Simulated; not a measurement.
Pressure series in MoGe2

Base system: MoGe2 (space group I4/mmm, No. 139; a = 3.337 Å, c = 8.289 Å; a cell from a computed database, its experimental status unchecked).

Cell and atoms are relaxed at each pressure.

The values are results of DFT with PBE, PAW potentials and a 420 eV plane-wave cutoff, no spin-orbit coupling, earlier PAW set, not measurements.

```json
[
 {"pressure (GPa)": "-1", "volume per atom (Å³/atom)": "15.478"},
 {"pressure (GPa)": "0", "volume per atom (Å³/atom)": "15.379"},
 {"pressure (GPa)": "1.8", "volume per atom (Å³/atom)": "15.213"},
 {"pressure (GPa)": "4.2", "volume per atom (Å³/atom)": "15.005"},
 {"pressure (GPa)": "9", "volume per atom (Å³/atom)": "14.634"},
 {"pressure (GPa)": "18", "volume per atom (Å³/atom)": "14.052"},
 {"pressure (GPa)": "30", "volume per atom (Å³/atom)": "?"},
 {"pressure (GPa)": "45", "volume per atom (Å³/atom)": "12.821"},
 {"pressure (GPa)": "60", "volume per atom (Å³/atom)": "12.325"}
]
```

Task: Fit the third-order Birch–Murnaghan form P(V) = (3B₀/2)[(V₀/V)^(7/3) − (V₀/V)^(5/3)]·[1 + (3/4)(B₀′ − 4)((V₀/V)^(2/3) − 1)] (squares taken in P) to the rows shown and predict the withheld row.

Result: Least squares on the printed values gives V₀ = 15.379 Å³/atom, B₀ = 162 GPa, B₀′ = 4.6; this predicts 13.432 Å³/atom, and the run gives 13.433 Å³/atom, in agreement.

Load acts through the strain it causes; cell and atoms are relaxed under it. Whether these cells are dynamically stable was not tested. No other phases were tried under pressure. The final runs are not spin-polarised.
